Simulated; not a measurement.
A self-consistent single point of ZnCo₂ (P1, 3 atoms in the cell) with the unnamed code.

Computed with LDA (PW92), PAW files made with PBE (plane waves; the unnamed code).

The change in words: atoms moved at random. Reference geometry:
```xyz
3
Lattice="2.5873 0.0000 0.0000 -1.2936 2.2406 0.0000 0.0000 0.0000 6.2499" Properties=species:S:1:pos:R:3 pbc="T T T"
Zn     0.0000     0.0000     0.0000
Co     0.0000     1.4938     4.0829
Co     1.2936     0.7469     2.1670
```
Moments meant for the start (each program seeds them in its own way; μB, in the order of the atoms Zn Co Co): 0.0 3.0 3.0.

Reference input (self-consistent single point, DFT, LDA (PW92), plane waves, PAW files made with PBE): kpoints.mp_grid.grid = 10 10 4; hamiltonian.xc = lda; hamiltonian.pseudopotentials = {kind: paw} (an earlier, softer set of the program's PAW files); magnetization.spin_polarized = true; scf.occupations.method = gaussian; scf.occupations.width = 0.1 eV. This run's input differs from it in these lines:

Unnamed-code input:
```diff
@@ -6,5 +6,5 @@
   atoms:
-    - { symbol: Zn, position: [0.000000, 0.000000, 0.000000] }
-    - { symbol: Co, position: [0.333333, 0.666667, 0.653270], spin: 3.0 }
-    - { symbol: Co, position: [0.666667, 0.333333, 0.346730], spin: 3.0 }
+    - { symbol: Zn, position: [-0.010883, -0.002302, -0.004162] }
+    - { symbol: Co, position: [0.338458, 0.660029, 0.653256], spin: 3.0 }
+    - { symbol: Co, position: [0.672425, 0.342273, 0.350906], spin: 3.0 }
 kpoints:
```

Output, abridged:

```
SCF iter   1: F=—  HF=-13371.483466 eV  |F-HF|=—  |Δ(HF+E_count)|=         —  Δρ=1.34e-1 (↑1.34e-1 ↓1.03e-1)  dr2=5.62e0  dr2_m=4.02e0  M=3.376 μB ∫|m|=3.559 μB  β_m=0.30  ethr=3.10e-3  ⟨swp⟩=5.8  Hψ=58380  notcnv=0  defer=22
Mixer restart at iter 1: flushing history
all-band conjugate gradients solve this SCF's bands
preconditioner: auto → Kerker (q_TF=auto, 2.839 Å⁻¹)
   [... lines left out ...]
SCF iter  15: F=—  HF=-13371.564695 eV  |F-HF|=—  |Δ(HF+E_count)|=   1.71e-8  Δρ=9.87e-6 (↑2.31e-6 ↓9.87e-6)  dr2=2.69e-8  dr2_m=8.76e-9  M=3.023 μB ∫|m|=3.326 μB  β_m=0.90  ethr=4.13e-10  ⟨swp⟩=1.0  Hψ=13056  notcnv=0  defer=1157
SCF iter  16: F=-13371.564695 eV  HF=-13371.564695 eV  |F-HF|=8.85e-8  |Δ(HF+E_count)|=   9.30e-9  Δρ=1.22e-5 (↑3.25e-6 ↓1.22e-5)  dr2=9.15e-8  dr2_m=7.08e-9  M=3.023 μB ∫|m|=3.326 μB  ethr=5.86e-11  ⟨swp⟩=8.5  Hψ=60274  notcnv=0
SCF 1 converged in 16 iterations: F = -13371.564695 eV  dr2 = 9.15e-8
Magnetization: 3.0229 μB (24.5114 up, 21.4886 down)
Absolute magnetization: 3.3345 μB (∫|ρ↑−ρ↓|, with the PAW one-centre terms)
Spin contamination: 0.0637 ħ² per cell (⟨S²⟩ above its minimum at these occupations)
Per-site moments (μB) at R_I (Å): [(-0.03170815105224934, 1.0672486797889056), (1.55709679905273, 0.985145842454608), (1.5910032294832719, 0.985145842454608)]
Free energy (F): -13371.564695 eV
Internal energy: -13371.549894 eV  (E = F + TS)
E sigma→0 (E₀):  -13371.557294 eV
Entropy (-TS):   -0.014801 eV (-4.934 meV/atom)
Fermi energy:    15.349645 eV
--- Forces (eV/Å), atoms counted from 1 ---
  atom   1  Zn     0.05338772     0.00943572     0.19152878
  atom   2  Co    -0.06199890     0.05069269    -0.18103131
  atom   3  Co     0.00861040    -0.06012711    -0.01037544
--- Stress (GPa, compression-positive) ---
      -17.518607      -0.100199      -0.092435
       -0.100200     -17.958128       0.272261
       -0.092435       0.272261     -16.965583
  P = ⅓ Tr σ = -17.4808 GPa (-174.808 kbar)
  The stress holds the Pulay correction. Without it, at fixed plane waves, as pw.x and ABINIT print it: P = -17.5705 GPa
```

The run converged in 16 iterations. Against the reference run the free energy is nearly the same (within 1 meV/atom), the pressure goes from -18.01 to -17.48 GPa, the largest force goes from 0.269 to 0.199 eV/Å and the size of the net moment stays at 1.01 μB/atom.

The starting cell comes from a database of computed structures (which also holds hypothetical and non-ambient phases and stackings), without a prior relaxation at this level. Its lattice was rescaled by a random factor within 2.5 % of one. For this run, on top of that: atoms moved at random. The magnetic order is the one reached from the typed start; others were not searched systematically. With a pressure of about -17 GPa the cell is away from its equilibrium volume at this level. The unnamed code's pressure includes its estimate of the finite-basis (Pulay) stress.

Cost on one core of a shared machine: roughly 2 min.
